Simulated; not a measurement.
Subject: the surface energy of the Au(111) slab, the mean of its two faces. Reaction: 18 Au (fcc) → cell A.

A: a slab of Au (fcc, Fm-3m) cut along (111), 18 atoms, hexagonal cell of 2.94 Å (7.5 Å²), symmetry P-3m1 within 0.02 Å, 40.8 Å thick under 16 Å of vacuum, in-plane vectors held at the crystal's; planes from bottom to top: Au × 18; all atoms within 0.5 Å of the crystal's sites, in a cell too small to show a reconstruction; spin state with PBE: run without spin.

Method: PAW, neutral cells at 0 K with nuclei at rest, on structures from PBE. The program runs with its PAW set soft_1. Other levels take these structures. The lattices are those relaxed with PBE, so at other levels the solids can be strained, which adds to the spread. No value includes a dispersion term: those computed with PBE (D3(BJ)) and r2SCAN (D4) are taken off, and the other levels were run without one. The runs are scalar-relativistic, without spin-orbit coupling.

Measured surface energy, not of this face alone: 1.50 J/m² (liquid surface tension extrapolated to 0 K by a phenomenological method; average over faces; as tabulated in Patra and co-workers, 2017, arXiv:1702.08515). It is no value for one ideal face, so it sets the scale and ranks no level.

Question: What do the levels (PBE, LDA, PBEsol, RPBE, r2SCAN) give beside the measured value?

Answer: 
```json
[
 {"Level": "PBE", "computed (J/m²)": "0.74", "computed less measured": "-0.76"},
 {"Level": "LDA", "computed (J/m²)": "1.22", "computed less measured": "-0.28"},
 {"Level": "PBEsol", "computed (J/m²)": "1.06", "computed less measured": "-0.44"},
 {"Level": "RPBE", "computed (J/m²)": "0.52", "computed less measured": "-0.98"},
 {"Level": "r2SCAN", "computed (J/m²)": "0.93", "computed less measured": "-0.57"}
]
```

The levels shown span 0.70 J/m², from RPBE (0.52) to LDA (1.22).
